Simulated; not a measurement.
Start of a relaxation of a free linear chain of Fe atoms:

```
CELL_PARAMETERS angstrom
     11.00000     0.00000     0.00000
      0.00000    11.00000     0.00000
      0.00000     0.00000     4.50000
ATOMIC_POSITIONS crystal
  Fe 0.50000 0.50000 0.00000
  Fe 0.50000 0.50000 0.50000
```
Starting moments (μB, in the order of the record's atoms Fe Fe): 3.0 3.0.

Calculation: PBE (plane waves to 420 eV, PAW). Mesh 1×1×68. Collinear spin, started with parallel moments. Isolated but for its images some 11 Å away. A hypothetical model. No Hubbard term is applied. Fermi–Dirac width 0.02 eV. The period is free; symmetry keeps the chain straight and evenly spaced, so zigzag or paired chains are not tested.

Problem. What does it relax into, and how much energy is released?

Solution. The free energy falls by 0.003 eV a period.

```
CELL_PARAMETERS angstrom
     11.00000     0.00000     0.00000
      0.00000    11.00000     0.00000
      0.00000     0.00000     4.54243
ATOMIC_POSITIONS crystal
  Fe 0.50000 0.50000 0.00000
  Fe 0.50000 0.50000 0.50000
```
